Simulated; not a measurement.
TiC, response to strain

The reference is TiC in the rock salt structure (space group Fm-3m, No. 225; a = 4.333 Å; relaxed with 0.1 eV smearing). Axes: x, y, z lie along the cube axes.

Strains are applied to the cell and any free atomic positions relax; under biaxial strain the out-of-plane vector relaxes too.

Level of theory: plane-wave PAW DFT at the PBE level (unnamed code 420 eV), spin-orbit coupling left out.

Notes on the quantities. in-plane stress: mean in-plane stress (compression positive); energy relative to the base: free energy F.

```json
[
 {"case": "base", "in-plane stress": "–", "energy relative to the base": "0 meV/atom", "volume per atom": "10.17 Å³"},
 {"case": "biaxial strain −2.50 %, plane normal [001], relaxed out of plane", "in-plane stress": "?", "energy relative to the base": "?", "volume per atom": "9.79 Å³"},
 {"case": "biaxial strain −2.00 %, plane normal [001], relaxed out of plane", "in-plane stress": "+12.9 GPa", "energy relative to the base": "+16 meV/atom", "volume per atom": "9.86 Å³"},
 {"case": "biaxial strain −1.50 %, plane normal [001], relaxed out of plane", "in-plane stress": "?", "energy relative to the base": "?", "volume per atom": "9.94 Å³"},
 {"case": "biaxial strain −1.00 %, plane normal [001], relaxed out of plane", "in-plane stress": "+6.1 GPa", "energy relative to the base": "+3.8 meV/atom", "volume per atom": "10.02 Å³"},
 {"case": "biaxial strain −0.50 %, plane normal [001], relaxed out of plane", "in-plane stress": "+2.9 GPa", "energy relative to the base": "+0.9 meV/atom", "volume per atom": "10.09 Å³"},
 {"case": "biaxial strain +0.50 %, plane normal [001], relaxed out of plane", "in-plane stress": "-2.8 GPa", "energy relative to the base": "+0.9 meV/atom", "volume per atom": "10.25 Å³"},
 {"case": "biaxial strain +1.00 %, plane normal [001], relaxed out of plane", "in-plane stress": "-5.4 GPa", "energy relative to the base": "+3.5 meV/atom", "volume per atom": "10.33 Å³"},
 {"case": "biaxial strain +2.50 %, plane normal [001], relaxed out of plane", "in-plane stress": "-12.4 GPa", "energy relative to the base": "+21 meV/atom", "volume per atom": "10.57 Å³"},
 {"case": "biaxial strain +3.00 %, plane normal [001], relaxed out of plane", "in-plane stress": "-14.5 GPa", "energy relative to the base": "+30 meV/atom", "volume per atom": "10.65 Å³"}
]
```

Task: Complete the table.

Result: 
- biaxial strain −2.50 %, plane normal [001], relaxed out of plane, in-plane stress: +16.6 GPa
- biaxial strain −2.50 %, plane normal [001], relaxed out of plane, energy relative to the base: +25 meV/atom
- biaxial strain −1.50 %, plane normal [001], relaxed out of plane, in-plane stress: +9.4 GPa
- biaxial strain −1.50 %, plane normal [001], relaxed out of plane, energy relative to the base: +8.6 meV/atom

No phonon test of stability was made. The final runs are not spin-polarised.
